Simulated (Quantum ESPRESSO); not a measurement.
Output of a Quantum ESPRESSO run (abridged):

```
     Message from routine setup:
     using ibrav=0 with symmetry is DISCOURAGED, use correct ibrav instead
     G-vector sticks info
     --------------------
     sticks:   dense  smooth     PW     G-vecs:    dense   smooth      PW
     Sum         817     409    121                29755    10479    1797

     bravais-lattice index     =            0
     lattice parameter (alat)  =       6.0582  a.u.
     unit-cell volume          =     307.4670 (a.u.)^3
     number of atoms/cell      =            2
     number of atomic types    =            1
     number of electrons       =        24.00
     number of Kohn-Sham states=           16
     kinetic-energy cutoff     =      40.0000  Ry
     charge density cutoff     =     320.0000  Ry
     scf convergence threshold =      1.0E-10
     mixing beta               =       0.4000
     number of iterations used =            8  plain     mixing
     Exchange-correlation= SLA  PW   PBE  PBE
                           (   1   4   3   4   0   0   0)

     crystal axes: (cart. coord. in units of alat)
               a(1) = (   1.000000   0.000000   0.000000 )
               a(2) = (  -0.500000   0.866025   0.000000 )
               a(3) = (   0.000000   0.000000   1.596744 )

     reciprocal axes: (cart. coord. in units 2 pi/alat)
               b(1) = (  1.000000  0.577350 -0.000000 )
               b(2) = (  0.000000  1.154701  0.000000 )
               b(3) = (  0.000000 -0.000000  0.626275 )

     ./Zr_pbe_v1.uspp.F.UPF
     Pseudo is Ultrasoft + core correction, Zval = 12.0
     Using radial grid of  887 points,  6 beta functions with:
     Q(r) pseudized with  6 coefficients,  rinner =    1.200   1.200   1.200
                                                       1.200   1.200

     atomic species   valence    mass     pseudopotential
     Zr               12.00    91.22400     Zr( 1.00)

     24 Sym. Ops., with inversion, found (12 have fractional translation)

   Cartesian axes

     site n.     atom                  positions (alat units)
         1        Zr     tau(   1) = (   0.0000000   0.5773503   0.3991859  )
         2        Zr     tau(   2) = (   0.5000000   0.2886751   1.1975578  )

   Crystallographic axes

     site n.     atom                  positions (cryst. coord.)
         1        Zr     tau(   1) = (  0.3333333  0.6666667  0.2500000  )
         2        Zr     tau(   2) = (  0.6666667  0.3333333  0.7500000  )

     number of k points=   150  Fermi-Dirac smearing, width (Ry)=  0.0073
                       cart. coord. in units 2pi/alat
        k(    1) = (   0.0000000   0.0000000   0.0000000), wk =   0.0008681
        k(    2) = (   0.0000000   0.0000000   0.0695861), wk =   0.0017361
        k(    3) = (   0.0000000   0.0000000   0.1391721), wk =   0.0017361
   [... 147 lines left out ...]

     Dense  grid:    29755 G-vectors     FFT dimensions: (  36,  36,  60)

     Smooth grid:    10479 G-vectors     FFT dimensions: (  25,  25,  40)

     Initial potential from superposition of free atoms

     starting charge      23.9957, renormalised to      24.0000

     negative rho (up, down):  1.247E-01 0.000E+00

     Self-consistent Calculation

     iteration #  1     ecut=    40.00 Ry     beta= 0.40
     Davidson diagonalization with overlap

---- Real-time Memory Report at c_bands before calling an iterative solver
           132 MiB given to the printing process from OS
            72 MiB allocation reported by mallinfo(arena+hblkhd)
------------------
     ethr =  1.00E-02,  avg # of iterations =  2.0

     Threshold (ethr) on eigenvalues was too large:
     Diagonalizing with lowered threshold

     Davidson diagonalization with overlap

---- Real-time Memory Report at c_bands before calling an iterative solver
           185 MiB given to the printing process from OS
            79 MiB allocation reported by mallinfo(arena+hblkhd)
------------------
     ethr =  1.23E-04,  avg # of iterations =  2.0

     negative rho (up, down):  1.254E-01 0.000E+00

     total energy              =    -198.30688320 Ry
     estimated scf accuracy    <       0.03461514 Ry

     iteration #  2     ecut=    40.00 Ry     beta= 0.40
     Davidson diagonalization with overlap

---- Real-time Memory Report at c_bands before calling an iterative solver
           189 MiB given to the printing process from OS
            83 MiB allocation reported by mallinfo(arena+hblkhd)
------------------
     ethr =  1.44E-04,  avg # of iterations =  1.5

     negative rho (up, down):  1.267E-01 0.000E+00

     total energy              =    -198.30655368 Ry
     estimated scf accuracy    <       0.00636876 Ry

     iteration #  3     ecut=    40.00 Ry     beta= 0.40
     Davidson diagonalization with overlap

---- Real-time Memory Report at c_bands before calling an iterative solver
           189 MiB given to the printing process from OS
            83 MiB allocation reported by mallinfo(arena+hblkhd)
------------------
     ethr =  2.65E-05,  avg # of iterations =  2.0

     negative rho (up, down):  1.275E-01 0.000E+00

     total energy              =    -198.30757460 Ry
     estimated scf accuracy    <       0.00030443 Ry

   [... 6 blocks of this kind left out ...]

     iteration # 10     ecut=    40.00 Ry     beta= 0.40
     Davidson diagonalization with overlap

---- Real-time Memory Report at c_bands before calling an iterative solver
           191 MiB given to the printing process from OS
            86 MiB allocation reported by mallinfo(arena+hblkhd)
------------------
     ethr =  1.13E-12,  avg # of iterations =  3.5

     negative rho (up, down):  1.274E-01 0.000E+00

     total energy              =    -198.30762711 Ry
     estimated scf accuracy    <          1.9E-10 Ry

     iteration # 11     ecut=    40.00 Ry     beta= 0.40
     Davidson diagonalization with overlap

---- Real-time Memory Report at c_bands before calling an iterative solver
           191 MiB given to the printing process from OS
            86 MiB allocation reported by mallinfo(arena+hblkhd)
------------------
     ethr =  7.73E-13,  avg # of iterations =  2.0

     negative rho (up, down):  1.274E-01 0.000E+00

     End of self-consistent calculation

          k = 0.0000 0.0000 0.0000 (  1315 PWs)   bands (ev):

   -34.2759 -34.1083 -12.8389 -11.9146 -11.9146 -11.7661 -11.7657 -11.7657
     8.8306  11.4296  15.3872  15.3872  15.5209  15.7513  16.0954  16.0954

     occupation numbers
     1.0000   1.0000   1.0000   1.0000   1.0000   1.0000   1.0000   1.0000
     1.0000   1.0000   0.0001   0.0001   0.0000   0.0000   0.0000   0.0000

          k = 0.0000 0.0000 0.0696 (  1303 PWs)   bands (ev):

   -34.2709 -34.1134 -12.8087 -11.9101 -11.9101 -11.8009 -11.7703 -11.7703
     8.9364  11.4263  15.3300  15.3300  15.4381  15.5502  16.0148  16.0148

     occupation numbers
     1.0000   1.0000   1.0000   1.0000   1.0000   1.0000   1.0000   1.0000
     1.0000   1.0000   0.0002   0.0002   0.0001   0.0000   0.0000   0.0000

   [... 148 blocks of this kind left out ...]

     the Fermi energy is    14.4895 ev

!    total energy              =    -198.30762711 Ry
     estimated scf accuracy    <          7.2E-13 Ry
     smearing contrib. (-TS)   =      -0.00501639 Ry
     internal energy E=F+TS    =    -198.30261072 Ry

     The total energy is F=E-TS. E is the sum of the following terms:
     one-electron contribution =     -34.22804246 Ry
     hartree contribution      =      26.76721947 Ry
     xc contribution           =     -35.58244353 Ry
     ewald contribution        =    -155.25934421 Ry

     convergence has been achieved in  11 iterations

     negative rho (up, down):  1.274E-01 0.000E+00

     Forces acting on atoms (cartesian axes, Ry/au):

     atom    1 type  1   force =     0.00000000    0.00000000    0.00000000
     atom    2 type  1   force =     0.00000000    0.00000000    0.00000000

     Total force =     0.000000     Total SCF correction =     0.000000

     negative rho (up, down):  1.274E-01 0.000E+00
          total   stress  (Ry/bohr**3)                   (kbar)     P=       26.17
   0.00016481   0.00000000   0.00000000           24.24        0.00        0.00
   0.00000000   0.00016481   0.00000000            0.00       24.24        0.00
   0.00000000   0.00000000   0.00020416            0.00        0.00       30.03

   JOB DONE.
```

Problem. Write an input that gives this output.

Solution. Other spellings and defaults could give the same log, and not every line can be read from it. The input that was run (DFT, PBE, plane waves, SSSP 1.1.2 efficiency (PBE) pseudopotentials):

```fortran
&CONTROL
   calculation = 'scf'
   prefix = 'pwscf'
   outdir = './work'
   pseudo_dir = './'
   verbosity = 'high'
   tprnfor = .true.
   tstress = .true.
/
&SYSTEM
   ibrav = 0
   nat = 2
   ntyp = 1
   ecutwfc = 40
   ecutrho = 320
   occupations = 'smearing'
   smearing = 'fermi-dirac'
   degauss = 0.0073499
/
&ELECTRONS
   conv_thr = 1.0d-10
   mixing_beta = 0.4
/
ATOMIC_SPECIES
Zr    91.2240  Zr_pbe_v1.uspp.F.UPF
ATOMIC_POSITIONS {alat}
Zr    0.0000000000    0.5773502692    0.3991859272
Zr    0.5000000000    0.2886751346    1.1975577815
K_POINTS {automatic}
16 16 9  0 0 0
CELL_PARAMETERS {angstrom}
   3.2058657707     0.0000000000     0.0000000000
  -1.6029328854     2.7763611986     0.0000000000
   0.0000000000     0.0000000000     5.1189460000
```

The starting cell comes from a database of computed structures (which also holds hypothetical and non-ambient phases and stackings), without a prior relaxation at this level. Its lattice was rescaled by a random factor within 2.5 % of one.
